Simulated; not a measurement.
Start of a relaxation of Ru-slab on ZrB2(0001), Zr-ended-slab (a run towards one local minimum of the spacing) (layers strained to one cell):

```
CELL_PARAMETERS angstrom
      5.43177     0.00000     0.00000
     -2.71589     4.70405     0.00000
      0.00000     0.00000    34.33400
ATOMIC_POSITIONS crystal
  Zr 0.00000 0.00000 0.26213
  Zr 0.33333 0.66667 0.26213
  Zr 0.66667 0.33333 0.26213
  Zr 0.00000 0.00000 0.36465
  Zr 0.33333 0.66667 0.36465
  Zr 0.66667 0.33333 0.36465
  Zr 0.00000 0.00000 0.46718
  Zr 0.33333 0.66667 0.46718
  Zr 0.66667 0.33333 0.46718
  B  0.33333 0.33333 0.31339
  B  0.66667 0.00000 0.31339
  B  0.00000 0.66667 0.31339
  B  0.33333 0.00000 0.31339
  B  0.66667 0.66667 0.31339
  B  0.00000 0.33333 0.31339
  B  0.33333 0.33333 0.41591
  B  0.66667 0.00000 0.41591
  B  0.00000 0.66667 0.41591
  B  0.33333 0.00000 0.41591
  B  0.66667 0.66667 0.41591
  B  0.00000 0.33333 0.41591
  Ru 0.83333 0.66667 0.55132
  Ru 0.83333 0.16667 0.55132
  Ru 0.33333 0.66667 0.55132
  Ru 0.33333 0.16667 0.55132
  Ru 0.66667 0.83333 0.61350
  Ru 0.66667 0.33333 0.61350
  Ru 0.16667 0.83333 0.61350
  Ru 0.16667 0.33333 0.61350
  Ru 0.83333 0.66667 0.67569
  Ru 0.83333 0.16667 0.67569
  Ru 0.33333 0.66667 0.67569
  Ru 0.33333 0.16667 0.67569
  Ru 0.66667 0.83333 0.73787
  Ru 0.66667 0.33333 0.73787
  Ru 0.16667 0.83333 0.73787
  Ru 0.16667 0.33333 0.73787
```

These are PBE+D3(BJ) (plane waves to 420 eV, PAW) values and carry that method's errors. No spin–orbit coupling; the runs are not spin-polarised. Its k-point mesh 7×7×1, Fermi–Dirac width 0.05 eV. A dipole correction is on.

Held fixed: the whole cell; x and y of atoms 30, 31, 32, 33, 34, 35, 36, 37 are held; free forces relaxed under 0.02 eV/Å.

Question: What does it relax into, and how much energy is released?

Answer: The energy falls by 1.642 eV, and the end has space group P3m1, which the start had and the run cannot lower; the largest move of an atom within the cell is 0.360 Å (Ru34).

```
CELL_PARAMETERS angstrom
      5.43177     0.00000     0.00000
     -2.71589     4.70405     0.00000
      0.00000     0.00000    34.33400
ATOMIC_POSITIONS crystal
  Zr 0.00000 0.00000 0.27019
  Zr 0.33333 0.66667 0.27007
  Zr 0.66667 0.33333 0.27012
  Zr 0.00000 0.00000 0.37088
  Zr 0.33333 0.66667 0.37082
  Zr 0.66667 0.33333 0.37084
  Zr 0.00000 0.00000 0.47190
  Zr 0.33333 0.66667 0.47376
  Zr 0.66667 0.33333 0.47281
  B  0.33332 0.33338 0.31949
  B  0.66662 0.99994 0.31949
  B  0.00006 0.66668 0.31949
  B  0.33332 0.99994 0.31949
  B  0.66662 0.66668 0.31949
  B  0.00006 0.33338 0.31949
  B  0.33363 0.33400 0.42242
  B  0.66600 0.99963 0.42242
  B  0.00037 0.66637 0.42242
  B  0.33363 0.99963 0.42242
  B  0.66600 0.66637 0.42242
  B  0.00037 0.33400 0.42242
  Ru 0.83657 0.67313 0.54199
  Ru 0.83657 0.16343 0.54199
  Ru 0.33333 0.66667 0.54820
  Ru 0.32687 0.16343 0.54199
  Ru 0.67051 0.83525 0.60631
  Ru 0.66667 0.33333 0.60576
  Ru 0.16475 0.83525 0.60631
  Ru 0.16475 0.32949 0.60631
  Ru 0.83333 0.66667 0.66739
  Ru 0.83333 0.16667 0.66739
  Ru 0.33333 0.66667 0.66757
  Ru 0.33333 0.16667 0.66739
  Ru 0.66667 0.83333 0.72739
  Ru 0.66667 0.33333 0.72762
  Ru 0.16667 0.83333 0.72739
  Ru 0.16667 0.33333 0.72739
```
